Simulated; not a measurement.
Start of a relaxation of MgS/ZnSe zinc blende (001) superlattice Mg7Zn5S6Se6 on MgS, with like interfaces (MgS held in this type, which need not be the stable form):

```
CELL_PARAMETERS angstrom
      4.02922     0.00000     0.00000
      0.00000     4.02922     0.00000
      0.00000     0.00000    34.37575
ATOMIC_POSITIONS crystal
  Mg 0.00000 0.00000 0.00000
  S  0.50000 0.00000 0.04144
  Mg 0.50000 0.50000 0.08288
  S  0.00000 0.50000 0.12432
  Mg 0.00000 0.00000 0.16576
  S  0.50000 0.00000 0.20720
  Mg 0.50000 0.50000 0.24864
  S  0.00000 0.50000 0.29008
  Mg 0.00000 0.00000 0.33152
  S  0.50000 0.00000 0.37296
  Mg 0.50000 0.50000 0.41440
  S  0.00000 0.50000 0.45584
  Mg 0.00000 0.00000 0.49728
  Se 0.50000 0.00000 0.53897
  Zn 0.50000 0.50000 0.58090
  Se 0.00000 0.50000 0.62284
  Zn 0.00000 0.00000 0.66477
  Se 0.50000 0.00000 0.70671
  Zn 0.50000 0.50000 0.74864
  Se 0.00000 0.50000 0.79058
  Zn 0.00000 0.00000 0.83251
  Se 0.50000 0.00000 0.87444
  Zn 0.50000 0.50000 0.91638
  Se 0.00000 0.50000 0.95831
```

The numbers are results of PBE (plane waves to 420 eV, PAW), not measurements. Scalar-relativistic, without spin–orbit coupling. Its k-point mesh 6×6×1, Fermi–Dirac width 0.01 eV.

Held fixed: cell quantities a, b, angles; free forces relaxed under 0.02 eV/Å.

Problem. What does it relax into, and how much energy is released?

Solution. The energy falls by 0.118 eV, and the end has space group P-4m2, which the start had and the run cannot lower.

```
CELL_PARAMETERS angstrom
      4.02922     0.00000     0.00000
      0.00000     4.02922     0.00000
      0.00000     0.00000    34.69323
ATOMIC_POSITIONS crystal
  Mg 0.00000 0.00000 0.00219
  S  0.50000 0.00000 0.04341
  Mg 0.50000 0.50000 0.08450
  S  0.00000 0.50000 0.12553
  Mg 0.00000 0.00000 0.16656
  S  0.50000 0.00000 0.20760
  Mg 0.50000 0.50000 0.24864
  S  0.00000 0.50000 0.28968
  Mg 0.00000 0.00000 0.33072
  S  0.50000 0.00000 0.37175
  Mg 0.50000 0.50000 0.41278
  S  0.00000 0.50000 0.45387
  Mg 0.00000 0.00000 0.49509
  Se 0.50000 0.00000 0.54081
  Zn 0.50000 0.50000 0.58238
  Se 0.00000 0.50000 0.62394
  Zn 0.00000 0.00000 0.66549
  Se 0.50000 0.00000 0.70707
  Zn 0.50000 0.50000 0.74864
  Se 0.00000 0.50000 0.79021
  Zn 0.00000 0.00000 0.83179
  Se 0.50000 0.00000 0.87334
  Zn 0.50000 0.50000 0.91490
  Se 0.00000 0.50000 0.95647
```
